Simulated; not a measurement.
PbTe: tensor shear ε_xy = +1.14 %

The reference is PbTe in the rock salt structure (space group Fm-3m, No. 225; a = 6.569 Å). Axes: x, y, z lie along the cube axes.

Modification: tensor shear ε_xy = +1.14 % (engineering shear γ = 0.0228); the atoms relax in the strained cell.

All numbers come from PBE, no spin-orbit coupling. Γ-centred 9×9×9 mesh, Fermi–Dirac width 0.05 eV.

* **Volume per atom**: 35.44 Å³ (base 35.44 Å³)
* **Space group**: Immm (No. 71) (base Fm-3m (No. 225))
* **Shortest interatomic distance**: 3.285 Å (base 3.285 Å)
* **Energy relative to the base (free energy F)**: +0.8 meV/atom
* **Pressure (mean of the normal stresses, compression positive)**: 0.0 kbar (base -0.1 kbar)
* **Band gap**: 0.72 eV (base 0.83 eV)
* **Gap character**: indirect, S → R
* **Valley order (the lowest conduction-band minima on the path, energy above the VBM, named in the base's zone)**: L along [1-11] 0.72 eV; L along [111] 0.83 eV; a point along [1-10], about 0.5 Å⁻¹ from Γ 1.23 eV; a point along [110], about 0.6 Å⁻¹ from Γ 1.40 eV (base L along ⟨111⟩ 0.83 eV; a point along ⟨110⟩, about 0.5 Å⁻¹ from Γ 1.36 eV; a point along ⟨100⟩, about 0.3 Å⁻¹ from Γ 1.81 eV)
* **Stress (xx, yy, zz, yz, xz, xy; compression positive)**: (0.00, 0.00, -0.01, 0.00, 0.00, -0.32) GPa

Cost of the whole job for the changed cell (relaxation, final SCF and bands): very roughly 30 core-seconds.

With Pb and Te present, leaving out spin-orbit coupling can change the band edges. Whether these cells are dynamically stable was not tested. Labels are those of the standard path for the cell's own space group.
